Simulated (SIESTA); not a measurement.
# Several settings converged on ZnTe (R3m, 2 atoms in the cell)

```xyz
2
Lattice="0.0000 3.0408 3.0408 3.0408 0.0000 3.0408 3.0408 3.0408 0.0000" Properties=species:S:1:pos:R:3 pbc="T T T"
Zn     0.0289     0.0289     0.0289
Te     1.5204     1.5204     1.5204
```

Base method: GGA PBE, numerical atomic orbitals TZP, PseudoDojo PBE standard norm-conserving potentials (rewritten from UPF to PSML) (SIESTA).

Base settings: XC.functional = GGA; XC.authors = PBE; potentials = PseudoDojo PBE standard; PAO.BasisSize = TZP; PAO.EnergyShift = 0.01 Ry; MeshCutoff = 350 Ry; kgrid.MonkhorstPack = 3 3 3; OccupationFunction = FD; ElectronicTemperature = 0.05 eV; MaxSCFIterations = 150.

**The cutoff for other potential files**

Level: DFT, GGA PBE, numerical atomic orbitals TZP, PseudoDojo PBE stringent norm-conserving potentials (rewritten from UPF to PSML).

In this ladder: pseudopotentials = PseudoDojo PBE stringent.

The second cell is the first with its lattice scaled by 0.98.

The k-point mesh stays at the base's 3 3 3, so the ladder's end is converged at best in this setting alone.

Only quantities that move along the ladder and can be compared are tabulated; the gap is left out on so coarse a mesh.

```csv
MeshCutoff,free energy less the last step's (meV/atom),energy of the compressed cell less the first (meV/atom),pressure (GPa),largest difference of a force vector from the last step's (eV/Å)
193 Ry (202 Ry used),-48.12,32.61,0.61,0.055
245 Ry (291 Ry used),-15.33,27.01,0.46,0.015
350 Ry (359 Ry used),-6.75,25.96,0.02,0.006
420 Ry (516 Ry used),-1.56,25.41,0.35,0.002
525 Ry (560 Ry used),-0.56,24.41,-0.06,0.001
700 Ry (807 Ry used),0.00,25.44,0.04,0.000
```

Coarsest MeshCutoff that holds the energy of the compressed cell less the first within 2 meV/atom: not settled: the last two steps still differ by 1.0 meV/atom, over half the tolerance, so the ladder does not show it.

Coarsest MeshCutoff that holds the forces within 0.02 eV/Å of the last step, with all finer ones: 245 Ry (291 Ry used); the step before is off by 0.055 eV/Å.

Coarsest MeshCutoff that holds the pressure within 0.2 GPa of the last step, with all finer ones: 525 Ry (560 Ry used); the step before is off by 0.32 GPa.

**The setting basis size**

Level: DFT, GGA PBE, numerical atomic orbitals from SZ to TZDP, PseudoDojo PBE standard norm-conserving potentials (rewritten from UPF to PSML).

Moved along: PAO.BasisSize.

The second cell is the first with its lattice scaled by 0.98.

The k-point mesh and MeshCutoff stay at the base's, so the ladder's end is converged at best in this setting alone.

The sets are ordered by size and need not be nested.

Only quantities that move along the ladder and can be compared are tabulated; the gap is left out on so coarse a mesh.

```tsv
basis (functions)	energy of the compressed cell less the first (meV/atom)	pressure (GPa)	largest difference of a force vector from the last step's (eV/Å)
SZ (19)	56.55	3.22	0.039
SZP (27)	32.71	0.82	0.070
DZ (29)	81.24	5.88	0.014
DZP (37)	52.83	3.14	0.012
TZP (47)	48.87	2.75	0.013
TZDP (55)	40.84	1.94	0.000
```

Coarsest basis (functions) that holds the pressure within 1 GPa: not settled: the last two steps still differ by 0.81 GPa, over half the tolerance, so the ladder does not show it.

Coarsest basis (functions) that holds the forces within 0.02 eV/Å: not settled: the last two steps still differ by 0.013 eV/Å, over half the tolerance, so the ladder does not show it.

Coarsest basis (functions) that holds the energy of the compressed cell less the first within 2 meV/atom: not settled: the last two steps still differ by 8.0 meV/atom, over half the tolerance, so the ladder does not show it.

On the base run: the starting cell has typed, rounded lattice constants, without a prior relaxation at this level. Its lattice was rescaled by up to half a per cent. One atom was moved a little off its site on purpose. Values carry the incompleteness of an atom-centred basis.

Left out of this page: 2 runs of the series outside the window shown, repeating another row's setting, or not comparable.
